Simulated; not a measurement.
A computed series for PbF2: response to strain

Consider PbF2 in the fluorite structure (space group Fm-3m, No. 225; a = 5.899 Å). Axes: x, y, z lie along the cube axes.

Strains are applied to the cell and any free atomic positions relax; under biaxial strain the out-of-plane vector relaxes too.

Computed with PBEsol, without spin-orbit coupling.

Notes on the quantities. energy relative to the base: free energy F.

```json
[
 {"change": "base", "band gap": "4.31 eV", "volume per atom": "17.10 Å³", "energy relative to the base": "0 meV/atom"},
 {"change": "biaxial strain +1.05 %, plane normal [110], relaxed out of plane", "band gap": "4.28 eV", "volume per atom": "17.26 Å³", "energy relative to the base": "+1.2 meV/atom"},
 {"change": "biaxial strain +1.80 %, plane normal [110], relaxed out of plane", "band gap": "4.25 eV", "volume per atom": "17.37 Å³", "energy relative to the base": "+3.3 meV/atom"},
 {"change": "biaxial strain +2.65 %, plane normal [111], relaxed out of plane", "band gap": "4.30 eV", "volume per atom": "17.49 Å³", "energy relative to the base": "+6.9 meV/atom"},
 {"change": "isotropic strain +0.80 %", "band gap": "4.31 eV", "volume per atom": "17.52 Å³", "energy relative to the base": "+2.3 meV/atom"},
 {"change": "isotropic strain +1.57 %", "band gap": "4.31 eV", "volume per atom": "17.92 Å³", "energy relative to the base": "+8.5 meV/atom"}
]
```

A biaxial case was relaxed in a doubled cell and then solved in the primitive one. Spin-orbit coupling, missing from the scalar runs, can matter with Pb. Whether these cells are dynamically stable was not tested.
